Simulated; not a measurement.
Most stable of the computed structures of the (111)A surface of zinc-blende GaAs (Ga plane on top) against the chemical potentials. Δμ(H) counts from half an H2 molecule at 0 K; Δμ(Ga) runs from -0.70 eV (As-rich) to 0 (Ga-rich), a span set by the bulk's formation energy. Candidates: ideal Ga-terminated 1x1; 2x2 with 1 H on 4 top atoms; 2x2 with 2 H on 4 top atoms; 2x2 As adatom at H3; 2x2 with 3 H on 4 top atoms; As trimer, 2x2; H on every top atom; 2x2 Ga vacancy; 2x2 cell from a buckled start; 2x2 As adatom at T1; 2x2 As adatom at T4; 2x2 Ga adatom at T4; 2x2 Ga adatom at T1; Ga trimer, 2x2; 2x2 Ga adatom at H3. Reservoirs: Ga: alpha gallium, As: rhombohedral As. These are constructed structures in small cells; real faces may alloy, dewet or reconstruct in larger ones, and not all known structures of the face are among them. Slabs of about 14 Å, Fermi-Dirac smearing of 0.025 eV. Bottom of the slabs: H caps. Relaxed from the named starts with such symmetry as they have, on meshes of like density; energies extrapolated to zero smearing; the As trimer, the Ga vacancy and the cell with 3 H were run without spin polarisation, several of the other candidates with it; no spin-orbit coupling, no U.

Level of theory: PBE (plane waves to 420 eV, PAW).

| Δμ(H) (eV) | Δμ(Ga) = -0.70 eV | Δμ(Ga) = -0.53 eV | Δμ(Ga) = -0.35 eV | Δμ(Ga) = -0.18 eV | Δμ(Ga) = 0.00 eV |
|---|---|---|---|---|---|
| -2.0 | As trimer, 2x2 | [?] | 2x2 Ga vacancy | 2x2 Ga vacancy | 2x2 Ga vacancy |
| -1.5 | As trimer, 2x2 | As trimer, 2x2 | 2x2 Ga vacancy | 2x2 Ga vacancy | 2x2 Ga vacancy |
| -1.0 | As trimer, 2x2 | As trimer, 2x2 | 2x2 Ga vacancy | 2x2 Ga vacancy | 2x2 Ga vacancy |
| -0.5 | As trimer, 2x2 | As trimer, 2x2 | 2x2 Ga vacancy | [?] | 2x2 Ga vacancy |
| 0.0 | [?] | 2x2 with 3 H on 4 top atoms | 2x2 with 3 H on 4 top atoms | 2x2 with 3 H on 4 top atoms | 2x2 with 3 H on 4 top atoms |

What belongs in the gaps?


- -2.0, Δμ(Ga) = -0.53 eV: As trimer, 2x2
- -0.5, Δμ(Ga) = -0.18 eV: 2x2 Ga vacancy
- 0.0, Δμ(Ga) = -0.70 eV: As trimer, 2x2
